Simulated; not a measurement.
Starting geometry of a relaxation of a model of amorphous Al30O47 on bcc Mo (110), as a machine-learned potential (CHGNet) left it. It is a model cell: composition and starting density were chosen by hand.

```
Al30Mo48O47
1.0
    9.48245     0.00000     0.00000
    0.00000     8.94014     0.00000
    0.00000     0.00000    19.04182
Mo Al O
48 30 47
Direct
  0.99056   0.01216   0.01836
  0.15343   0.26343   0.02424
  0.97875   0.50578   0.02018
  0.15731   0.75961   0.02419
  0.32949   0.01219   0.01379
  0.49436   0.25324   0.02262
  0.31299   0.51140   0.01737
  0.50021   0.76615   0.02358
  0.65751   0.99795   0.01940
  0.81833   0.25302   0.02341
  0.65156   0.51144   0.02691
  0.82653   0.75602   0.02597
  0.16000   0.00618   0.13049
  0.99110   0.25586   0.13417
  0.15805   0.50740   0.13254
  0.99252   0.75702   0.13632
  0.49344   0.00572   0.13138
  0.32630   0.25630   0.13028
  0.48843   0.50725   0.13258
  0.32949   0.75801   0.13268
  0.82581   0.00507   0.13292
  0.65805   0.25369   0.13420
  0.82507   0.50607   0.13583
  0.66049   0.75776   0.13732
  0.99386   0.00484   0.25152
  0.16231   0.25497   0.24929
  0.99763   0.50579   0.25199
  0.16304   0.75649   0.25083
  0.32986   0.00665   0.24860
  0.49489   0.25525   0.25015
  0.32923   0.50559   0.25025
  0.49930   0.75641   0.25389
  0.66221   0.00335   0.25443
  0.82877   0.25374   0.25202
  0.66329   0.50689   0.25157
  0.82748   0.75662   0.25793
  0.16443   0.01191   0.35829
  0.99953   0.25680   0.36154
  0.16945   0.50109   0.36161
  0.00356   0.74999   0.36559
  0.49454   0.00671   0.36186
  0.33074   0.25308   0.36080
  0.50272   0.50657   0.35983
  0.33299   0.76140   0.36001
  0.82404   0.01017   0.36645
  0.66074   0.25843   0.36190
  0.83312   0.49960   0.36090
  0.66150   0.74862   0.38376
  0.36440   0.37684   0.70991
  0.56161   0.04841   0.68526
  0.13221   0.47908   0.84984
  0.37969   0.99084   0.55477
  0.18875   0.74171   0.52528
  0.27404   0.71424   0.78481
  0.30521   0.20315   0.85648
  0.75067   0.77007   0.67110
  0.92459   0.67600   0.54480
  0.68152   0.49910   0.54904
  0.45625   0.93348   0.84149
  0.14157   0.57179   0.67166
  0.62470   0.50438   0.71447
  0.92037   0.68816   0.77839
  0.81321   0.43556   0.90508
  0.96113   0.17740   0.86022
  0.46078   0.49601   0.86301
  0.91201   0.36083   0.73323
  0.25418   0.37009   0.54887
  0.66477   0.72149   0.85086
  0.24573   0.03499   0.71427
  0.43674   0.60319   0.49863
  0.74695   0.98601   0.55074
  0.08737   0.08595   0.56195
  0.61922   0.25358   0.81355
  0.89689   0.29785   0.55912
  0.41802   0.74855   0.65418
  0.01029   0.80547   0.90514
  0.52798   0.24555   0.56866
  0.91717   0.06300   0.69091
  0.34716   0.19384   0.54303
  0.85102   0.74605   0.86435
  0.45588   0.55957   0.67873
  0.77721   0.23992   0.87501
  0.60190   0.88265   0.89522
  0.89806   0.85355   0.72138
  0.44853   0.69799   0.82684
  0.47307   0.28635   0.88424
  0.64551   0.53359   0.88539
  0.87143   0.49339   0.52883
  0.55923   0.07092   0.78255
  0.73045   0.35040   0.74809
  0.56286   0.04000   0.55319
  0.50057   0.40983   0.77872
  0.70473   0.29827   0.55000
  0.57552   0.83815   0.68106
  0.50306   0.24610   0.66323
  0.71899   0.65807   0.76157
  0.28952   0.51634   0.90331
  0.72829   0.92172   0.45533
  0.38822   0.76491   0.55853
  0.09712   0.04116   0.65595
  0.33904   0.03279   0.90148
  0.23306   0.41000   0.64023
  0.48136   0.43864   0.54613
  0.71269   0.57276   0.63623
  0.94413   0.45985   0.83230
  0.90654   0.08933   0.54032
  0.13210   0.27672   0.87446
  0.08879   0.27906   0.53463
  0.29975   0.91594   0.78485
  0.02404   0.75478   0.47494
  0.92720   0.27393   0.65034
  0.97633   0.54883   0.71387
  0.28677   0.20691   0.75928
  0.25149   0.54832   0.49982
  0.23407   0.50377   0.76818
  0.08135   0.66683   0.59460
  0.37646   0.98477   0.65146
  0.74338   0.04627   0.65334
  0.24506   0.73463   0.69217
  0.10241   0.70560   0.83035
  0.62109   0.64277   0.48615
  0.95851   0.17068   0.76877
  0.00104   0.00373   0.89615
  0.20094   0.94569   0.53029
  0.80924   0.80790   0.58125
```

These are PBE, scalar-relativistic without spin-orbit coupling (plane waves to 420 eV, PAW) values and carry that method's errors. Sampling: a 2×2×1 Γ-centred mesh; Fermi-Dirac width 0.1 eV; no spin polarisation. The cell may change along c alone.

Cut-offs for bonds: Mo-Mo 3.04 Å, Mo-Al 2.85 Å, Mo-O 2.42 Å, Al-Al 2.66 Å, Al-O 2.52 Å, O-O 1.58 Å. Two cations that share two anions don't count as bonded, nor two that share one unless they lie closer than Mo-Mo 2.95 Å, Mo-Al 2.77 Å, Al-Al 2.59 Å.

### Question
What does the relaxation do?

### Answer
The energy falls by 32 meV/atom in 19 steps, and the largest force component goes from 1.87 to 0.020 eV/Å. Self-consistency was reached. The volume changes by -2.3 %, to 1577.1 Å³ (the energy change holds a step of up to some meV/atom where a fresh plane-wave basis is taken at the new cell). Stress components of up to 3.3 GPa stay. Mean coordination at one set of cut-offs (metal atoms count anions alone where O, N, F or Cl are present; crystal and film together): Mo 0.15 to 0.29, Al 4.80 to 4.77, O 3.21 to 3.34.

### Question
How do the atoms move (Å, apart from the cell's own change and a common shift)?

### Answer

```
atom     dx     dy     dz
----  -----  -----  -----
Al74  -0.17  -0.01  -0.67
O111   0.07  -0.06  -0.63
Al66  -0.09  -0.31  -0.52
O108  -0.14  -0.08  -0.55
O93   -0.18   0.00  -0.52
Al78  -0.09  -0.50   0.19
O106  -0.21  -0.12  -0.44
Mo45   0.29   0.15   0.35
O88   -0.17   0.10  -0.43
Mo38   0.30   0.07   0.35
O98   -0.39   0.15  -0.14
Mo39   0.25   0.19   0.27
Mo46   0.25   0.12   0.29
Mo37   0.23   0.02   0.31
Al62  -0.12  -0.36   0.07
Mo41   0.27   0.05   0.28
Al72  -0.35   0.11   0.07
Mo42   0.27   0.03   0.26
O84   -0.09  -0.36  -0.03
O121  -0.17  -0.06  -0.31
Mo47   0.23   0.06   0.26
O79   -0.03   0.11  -0.32
O112  -0.08  -0.30  -0.07
O83   -0.12  -0.09   0.27
Al56  -0.18  -0.25  -0.01
Mo43   0.25   0.06   0.17
Al70  -0.24   0.08  -0.16
O124  -0.21   0.19  -0.08
Al58  -0.17   0.03  -0.24
O110  -0.22   0.18   0.03
Al67  -0.23  -0.03  -0.17
O114  -0.27  -0.03  -0.09
Al61  -0.07  -0.25  -0.08
O125  -0.25  -0.10  -0.07
Mo26   0.16   0.09   0.19
Mo25   0.17   0.11   0.16
O90    0.01  -0.21  -0.13
O96   -0.12  -0.22   0.00
O104  -0.04  -0.20  -0.13
O100  -0.18  -0.15   0.03
Al53  -0.17   0.14  -0.09
Mo34   0.16   0.07   0.15
O99   -0.21   0.02  -0.07
Mo48   0.13   0.10  -0.15
O86    0.03  -0.08   0.20
Mo30   0.15   0.06   0.14
Al52  -0.17   0.08  -0.11
Mo33   0.16   0.10   0.10
O105  -0.01   0.12   0.17
Mo44   0.14   0.11   0.11
Mo29   0.13   0.11   0.12
Al77  -0.13   0.10  -0.12
Mo27   0.14   0.06   0.13
Mo31   0.15   0.06   0.12
Mo13   0.12   0.10   0.14
Mo15   0.15   0.04   0.12
Mo40   0.11   0.12   0.11
Mo28   0.15   0.09   0.09
O87    0.02   0.00   0.19
Mo19   0.16   0.05   0.09
Mo36   0.16   0.09   0.03
O117  -0.13   0.12  -0.07
O103  -0.09   0.16  -0.03
O102  -0.12  -0.11  -0.09
Mo35   0.16   0.04   0.09
Mo32   0.15   0.10   0.04
Mo21   0.13   0.08   0.11
Al71  -0.17  -0.05  -0.02
Mo3    0.13   0.07   0.09
O122  -0.06  -0.10  -0.12
Mo17   0.13   0.09   0.06
O91   -0.12   0.05   0.10
Mo23   0.14   0.05   0.07
Al65   0.05  -0.07   0.14
Mo22   0.14   0.06   0.04
Mo14   0.14   0.05   0.06
Mo16   0.12   0.09   0.05
Mo6    0.02   0.07  -0.14
O92    0.01  -0.11   0.10
Mo18   0.12   0.07   0.06
Al75  -0.09  -0.11  -0.06
Al50  -0.07  -0.02  -0.13
Mo20   0.10   0.07   0.09
O94   -0.10  -0.04  -0.09
Mo7    0.11   0.09   0.01
O116  -0.13  -0.02  -0.04
Mo9    0.05   0.11  -0.07
Al51   0.00   0.04   0.13
Al57  -0.13  -0.01  -0.03
Al73   0.05  -0.12   0.03
Al60  -0.09  -0.08  -0.05
O107   0.00  -0.01   0.13
Mo24   0.10   0.07   0.01
Al63   0.05   0.04   0.10
O95    0.00   0.09  -0.07
O119  -0.08  -0.08  -0.03
Mo12   0.10   0.05   0.00
O89    0.00  -0.11   0.02
O97    0.05  -0.07   0.06
O80   -0.09   0.04  -0.02
Mo2    0.03   0.02  -0.09
Al49  -0.09  -0.03   0.02
Mo1    0.09   0.02  -0.04
Al69  -0.09  -0.04   0.00
Al59  -0.05  -0.06   0.04
Mo11   0.05   0.04  -0.07
O81   -0.05  -0.07   0.03
O82    0.04   0.03   0.08
Al68  -0.07  -0.03   0.04
Mo4    0.07   0.03   0.04
Mo8    0.04   0.01  -0.07
Mo10   0.08   0.00  -0.03
O115  -0.03  -0.05   0.04
O109  -0.05  -0.05   0.00
Al55  -0.01  -0.02   0.06
O120  -0.02  -0.04   0.05
Al54  -0.02  -0.06   0.01
O85    0.03   0.02   0.05
O113  -0.03  -0.05   0.03
Al76  -0.04   0.02  -0.04
O101  -0.01  -0.04   0.05
O118   0.04  -0.04  -0.01
Al64   0.01   0.01  -0.03
O123  -0.02   0.02   0.02
Mo5   -0.01   0.01   0.01
```
